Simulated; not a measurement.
# Y: response to strain

Base system: Y in the hcp (Mg type) structure (space group P6_3/mmc, No. 194; a = 3.652 Å, c = 5.703 Å; relaxed with 0.1 eV smearing). Axes: x lies along a and z along c of the hexagonal cell.

Strains are applied to the cell and any free atomic positions relax; under biaxial strain the out-of-plane vector relaxes too.

Calculations: unnamed code, PBE, PAW, cutoff 420 eV, scalar-relativistic without spin-orbit coupling.

Candidates:
(a) biaxial strain +2.00 %, plane normal [001], relaxed out of plane
(b) biaxial strain −1.00 %, plane normal [001], relaxed out of plane
(c) biaxial strain +0.50 %, plane normal [001], relaxed out of plane
(d) biaxial strain −2.00 %, plane normal [001], relaxed out of plane

### Question
Order them by out-of-plane strain, lowest first.

### Answer
(a) biaxial strain +2.00 %, plane normal [001], relaxed out of plane (-1.04 %), (c) biaxial strain +0.50 %, plane normal [001], relaxed out of plane (-0.26 %), (b) biaxial strain −1.00 %, plane normal [001], relaxed out of plane (+0.55 %), (d) biaxial strain −2.00 %, plane normal [001], relaxed out of plane (+1.15 %)

Stability against distortions was not tested. The final runs are not spin-polarised.
